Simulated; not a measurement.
Given:

```
MoS2
1.0
    3.08542     0.00000     0.00000
   -1.54271     2.67205     0.00000
    0.00000     0.00000    11.45662
Mo S
2 4
Cartesian
  0.00000   1.78137   2.86415
  1.54271   0.89068   8.59246
  0.00000   1.78137   7.02660
  1.54271   0.89068   1.29830
  1.54271   0.89068   4.43001
  0.00000   1.78137  10.15832
```

No spin polarisation.

A single point on MoS2 with a change (pressure 3 GPa), its geometry relaxed with PBEsol-D3(BJ).

All numbers come from r2SCAN, without spin-orbit coupling, earlier PAW set. Settings: 12×12×3 k-points, 0.05 eV Fermi–Dirac smearing.

Question: What is the computed band gap?

Answer: 0.51 eV.

Question: Estimate the gap character.

Answer: Indirect, Γ → K–Γ (44 % along).

Question: Estimate the width of the top valence band.

Answer: 2.05 eV.

Question: What smallest direct gap does the calculation give?

Answer: 1.98 eV.

Single points use the geometry relaxed with PBEsol-D3(BJ). Load acts through the strain it causes; cell and atoms are relaxed under it. Stability against distortions was not tested. The cell was made from MoS2 in the 2H-MoS2 type structure (space group P6_3/mmc, No. 194; layered, stacked along the Cartesian z axis) by this change: pressure 3 GPa.
